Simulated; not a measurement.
Consider Si-vacancy pair (Si on one host Ga site, one Ga site vacant) in wurtzite GaN, charge state -2. These are PBE, PAW (plane waves to 420 eV) values and carry that method's errors.

Input file:

Input:
```yaml
crystal:
  lattice:
    - [9.65542958, 0.0, 0.0]
    - [-4.82771479, 8.3618473, 0.0]
    - [0.0, 0.0, 10.4861943]
  atoms:
    - { symbol: Si, position: [0.2254161, 0.1099232, 0.2470524] }
    - { symbol: Ga, position: [0.2226368, 0.1111324, 0.7490102] }
    - { symbol: Ga, position: [0.2306262, 0.446153, 0.2495945] }
    - { symbol: Ga, position: [0.2219549, 0.4439082, 0.7498295] }
    - { symbol: Ga, position: [0.2225987, 0.7781945, 0.2481409] }
    - { symbol: Ga, position: [0.2218943, 0.7781129, 0.7507662] }
    - { symbol: Ga, position: [0.5504326, 0.113795, 0.2486769] }
    - { symbol: Ga, position: [0.5553731, 0.1117416, 0.750779] }
    - { symbol: Ga, position: [0.555416, 0.4440902, 0.7443341] }
    - { symbol: Ga, position: [0.5530782, 0.7721946, 0.2485406] }
    - { symbol: Ga, position: [0.5554516, 0.7779093, 0.7499879] }
    - { symbol: Ga, position: [0.8889517, 0.1105078, 0.2508937] }
    - { symbol: Ga, position: [0.8898033, 0.1116532, 0.7503268] }
    - { symbol: Ga, position: [0.886429, 0.447379, 0.2494165] }
    - { symbol: Ga, position: [0.8890762, 0.4446742, 0.7500262] }
    - { symbol: Ga, position: [0.8850343, 0.773537, 0.2491693] }
    - { symbol: Ga, position: [0.8893852, 0.7782594, 0.7494861] }
    - { symbol: Ga, position: [0.1125656, 0.2225896, 0.4962189] }
    - { symbol: Ga, position: [0.1133001, 0.2215468, 1.0017439] }
    - { symbol: Ga, position: [0.1111898, 0.5554631, 0.4992851] }
    - { symbol: Ga, position: [0.1102413, 0.5539792, 1.0027343] }
    - { symbol: Ga, position: [0.1113997, 0.8892007, 0.4965635] }
    - { symbol: Ga, position: [0.1107379, 0.8905137, 1.0022882] }
    - { symbol: Ga, position: [0.4470696, 0.2265401, 0.4951769] }
    - { symbol: Ga, position: [0.4432476, 0.223288, 1.0053172] }
    - { symbol: Ga, position: [0.4464836, 0.5545837, 0.4982472] }
    - { symbol: Ga, position: [0.4452604, 0.5543949, 1.0031582] }
    - { symbol: Ga, position: [0.4446314, 0.8891633, 0.4995318] }
    - { symbol: Ga, position: [0.4453034, 0.8891141, 1.001946] }
    - { symbol: Ga, position: [0.776957, 0.2233517, 0.4990825] }
    - { symbol: Ga, position: [0.7778957, 0.2231829, 1.0014499] }
    - { symbol: Ga, position: [0.7745213, 0.5542108, 0.4978395] }
    - { symbol: Ga, position: [0.776574, 0.5549489, 1.0030288] }
    - { symbol: Ga, position: [0.7766719, 0.8877071, 0.4993151] }
    - { symbol: Ga, position: [0.7770621, 0.8877796, 1.0010816] }
    - { symbol: N, position: [0.2204775, 0.1093993, 0.4212646] }
    - { symbol: N, position: [0.2209905, 0.1104254, 0.9355747] }
    - { symbol: N, position: [0.2211631, 0.4441411, 0.4384623] }
    - { symbol: N, position: [0.2197067, 0.4416583, 0.9370122] }
    - { symbol: N, position: [0.2222195, 0.7778839, 0.4373756] }
    - { symbol: N, position: [0.2213557, 0.7779116, 0.9396912] }
    - { symbol: N, position: [0.5550948, 0.1103477, 0.4379493] }
    - { symbol: N, position: [0.5560213, 0.1117085, 0.9382859] }
    - { symbol: N, position: [0.5529953, 0.4446539, 0.4646421] }
    - { symbol: N, position: [0.5549237, 0.442773, 0.9348032] }
    - { symbol: N, position: [0.555626, 0.7795582, 0.4387847] }
    - { symbol: N, position: [0.556536, 0.7794287, 0.9362813] }
    - { symbol: N, position: [0.8890905, 0.1115465, 0.4386612] }
    - { symbol: N, position: [0.8901614, 0.1118209, 0.9392959] }
    - { symbol: N, position: [0.8902614, 0.4445722, 0.4391281] }
    - { symbol: N, position: [0.8896623, 0.4432302, 0.9364] }
    - { symbol: N, position: [0.8901823, 0.7799144, 0.4387037] }
    - { symbol: N, position: [0.8903408, 0.780169, 0.9364531] }
    - { symbol: N, position: [0.118264, 0.2107246, 0.1940586] }
    - { symbol: N, position: [0.1112077, 0.2214583, 0.6853845] }
    - { symbol: N, position: [0.111596, 0.5533107, 0.1897177] }
    - { symbol: N, position: [0.1116867, 0.5562956, 0.6879327] }
    - { symbol: N, position: [0.1155573, 0.903751, 0.1940609] }
    - { symbol: N, position: [0.1118197, 0.8896013, 0.6854721] }
    - { symbol: N, position: [0.4123993, 0.1837365, 0.189981] }
    - { symbol: N, position: [0.4419245, 0.2179259, 0.6869886] }
    - { symbol: N, position: [0.4350981, 0.5641784, 0.186845] }
    - { symbol: N, position: [0.4424264, 0.5573096, 0.6896283] }
    - { symbol: N, position: [0.4452544, 0.8901635, 0.1888756] }
    - { symbol: N, position: [0.4438595, 0.8891703, 0.6883656] }
    - { symbol: N, position: [0.7777315, 0.2214433, 0.1895322] }
    - { symbol: N, position: [0.7779864, 0.2217531, 0.6880914] }
    - { symbol: N, position: [0.8025297, 0.5732811, 0.1774241] }
    - { symbol: N, position: [0.7816529, 0.5576275, 0.6895386] }
    - { symbol: N, position: [0.7786656, 0.8912949, 0.1888744] }
    - { symbol: N, position: [0.7783293, 0.8900392, 0.6880054] }
  symmetry: { detect: false }
basis:
  ecutwfc: 420
  ecutrho_ratio: 4
  xc_grid: 2
kpoints:
  mp_grid: { grid: [1, 1, 1], shift: [0.125, 0.25, 0.25] }
hamiltonian:
  xc: pbe
  dispersion: none
  pseudopotentials: { kind: paw }
total_charge: -2
scf:
  occupations: { method: fermi_dirac, width: 0.01 }
  n_extra_bands: 23
  lower_state_search: "off"
relax:
  f_tol: 0.025
  max_steps: 70
  adjacent_minimum: "off"
  escape_saddle: false
output:
  forces: true
```

Output (shortened: later set-up and iteration lines, positions, band rows, forces cut):

```
Relaxation: its limit of steps is 70 (relax.max_steps)
WARN dft: RAYON_NUM_THREADS=4 ignored (pool sized by the plan → 4); use --threads N
Pseudopotentials: kind: paw
Pseudopotential: Si, paw, valence charge 4
Pseudopotential: Ga, paw, valence charge 13
Pseudopotential: N, paw, valence charge 5
Functional definition: PBE
Crystal: 71 atoms, lattice volume = 846.626 Å³
Basis set: ecut = 420 eV, 16529 PW (Γ), exchange–correlation on 144×144×144 points (8 copies of the dense FFT grid, shifted against one another)
Bands: 337, of which v1, the nominal top of the filled ones, is band 314 counted from 1 (313 counted from 0)
Symmetry: 1 space group operations
k-points: 1
Initial density: superposition of atomic densities (neutral atoms scaled as one to the charged cell's electrons …
Initial wavefunctions: pseudopotential atomic-orbital guess
Eigensolver: davidson
Functional: x = pbe(κ = 0.804, μ = 0.2195149727645171), c = pbe(β = 0.06672455060314922)
SCF iter   1: F=—  HF=-143091.863728 eV  |F-HF|=—  |Δ(HF+E_count)|=         —  Δρ=1.50e-2  dr2=1.37e0  ethr=1.77e-3  ⟨swp⟩=6.0  Hψ=1212  notcnv=0  defer=6
all-band conjugate gradients solve this SCF's bands
preconditioner: auto → Resta (q_TF=auto, 2.596 Å⁻¹)
SCF iter   2: F=—  HF=-143091.436600 eV  |F-HF|=—  |Δ(HF+E_count)|=   4.27e-1  Δρ=5.25e-3  dr2=2.10e-1  ethr=2.18e-4  ⟨swp⟩=2.0  Hψ=701  notcnv=0  defer=19
SCF iter   3: F=—  HF=-143091.346730 eV  |F-HF|=—  |Δ(HF+E_count)|=   8.99e-2  Δρ=2.34e-3  dr2=6.42e-2  ethr=3.34e-5  ⟨swp⟩=2.0  Hψ=603  notcnv=0  defer=19
SCF iter   4: F=—  HF=-143091.332375 eV  |F-HF|=—  |Δ(HF+E_count)|=   1.44e-2  Δρ=8.68e-4  dr2=6.89e-3  ethr=1.02e-5  ⟨swp⟩=2.0  Hψ=626  notcnv=0  defer=19
SCF iter   5: F=—  HF=-143091.334506 eV  |F-HF|=—  |Δ(HF+E_count)|=   2.13e-3  Δρ=4.78e-4  dr2=1.96e-3  ethr=1.10e-6  ⟨swp⟩=2.0  Hψ=650  notcnv=0  defer=19
SCF iter   6: F=—  HF=-143091.334053 eV  |F-HF|=—  |Δ(HF+E_count)|=   4.53e-4  Δρ=1.04e-4  dr2=1.94e-4  ethr=3.12e-7  ⟨swp⟩=2.0  Hψ=700  notcnv=0  defer=19
SCF iter   7: F=—  HF=-143091.334160 eV  |F-HF|=—  |Δ(HF+E_count)|=   1.08e-4  Δρ=8.76e-5  dr2=6.91e-5  ethr=3.09e-8  ⟨swp⟩=2.0  Hψ=600  notcnv=0  defer=19
SCF iter   8: F=-143091.334163 eV  HF=-143091.334161 eV  |F-HF|=2.11e-6  |Δ(HF+E_count)|=   9.18e-7  Δρ=2.14e-5  dr2=5.19e-6  ethr=2.49e-9  ⟨swp⟩=3.0  Hψ=1284  notcnv=0
SCF 1 converged in 8 iterations: F = -143091.334163 eV  dr2 = 5.19e-6
relax step   1: F+E_penalty+E_count = -143091.33416331 eV  Δ(F+E_penalty+E_count) = +0.000e0 eV  Δτ_max = 0.0000 Å  (8 SCF iters, dr2 threshold 1.56e-5 eV, accepted)
density extrapolation: transplant  |δρ|_rms = 5.889e-2 e/Å³  SAD shift = 8.763e-2 e/Å³
SCF 2 converged in 5 iterations: F = -143091.474495 eV  dr2 = 2.06e-5
relax step   2: F+E_penalty+E_count = -143091.47449486 eV  Δ(F+E_penalty+E_count) = -1.403e-1 eV  Δτ_max = 0.0696 Å  (5 SCF iters, dr2 threshold 7.35e-5 eV, accepted)
density extrapolation: transplant  |δρ|_rms = 5.883e-2 e/Å³  SAD shift = 6.980e-2 e/Å³
SCF 3 converged in 5 iterations: F = -143091.513678 eV  dr2 = 1.11e-5
relax step   3: F+E_penalty+E_count = -143091.51367826 eV  Δ(F+E_penalty+E_count) = -3.918e-2 eV  Δτ_max = 0.0506 Å  (5 SCF iters, dr2 threshold 1.84e-5 eV, accepted)
density extrapolation: transplant  |δρ|_rms = 5.882e-2 e/Å³  SAD shift = 2.725e-2 e/Å³
SCF 4 converged in 7 iterations: F = -143091.514805 eV  dr2 = 3.11e-8
relax step   4: F+E_penalty+E_count = -143091.51480526 eV  Δ(F+E_penalty+E_count) = -1.127e-3 eV  Δτ_max = 0.0085 Å  (7 SCF iters, accepted)
density extrapolation: transplant  |δρ|_rms = 5.881e-2 e/Å³  SAD shift = 1.593e-2 e/Å³
SCF 5 converged in 6 iterations: F = -143091.515082 eV  dr2 = 3.04e-8
relax step   5: F+E_penalty+E_count = -143091.51508186 eV  Δ(F+E_penalty+E_count) = -2.766e-4 eV  Δτ_max = 0.0043 Å  (6 SCF iters, accepted)
SCF converged after 6 iterations
Free energy (F): -143091.515082 eV
Harris-Foulkes:  -143091.515082 eV  (|F-HF|=1.81e-8)
Internal energy: -143091.515082 eV  (E = F + TS)
E sigma→0 (E₀):  -143091.515082 eV
Fermi energy:    10.815732 eV
--- Per-component energies (eV) ---
  E_band       = -604.475042
  E_kinetic    = 8694.989025
  E_local      = -69944.461877  (includes V_loc(G=0)·N_el)
  E_nonlocal   = 16246.527260
  E_hartree    = 32041.064391
  E_xc         = -4559.827594
  E_vxc        = -4766.433681  (∫ρ·V_xc dr)
  E_paw        = -72861.534550  (= ΣΔE_a)
  E_vpaw       = -14917.231938  (= ΣTr[D̂ρ^β])
  E_aug_tail   = 0.002000  (compensation charges beyond the density's cutoff)
  E_ewald      = -52708.273738
  E_smearing   = -0.000000  (= −TS)
  E_closure    = 0.000000  (closes the sum)
  E_deformation_potential = -34.131960  (in the stress; not in F)
  Σ components = -143091.515082   (vs F -143091.515082, Δ=0.00e0)
  [band-id]    e_kinetic+e_local+e_nonlocal+2·e_hartree+e_vxc+e_vpaw+e_augmentation_tail = -604.480429   (vs E_band -604.475042, Δ=-5.39e-3)
--- Band table ---
  band table: none
--- Relaxed structure (5 steps of the walk, 5 accepted, 0 SCFs on fresh bases) ---
```
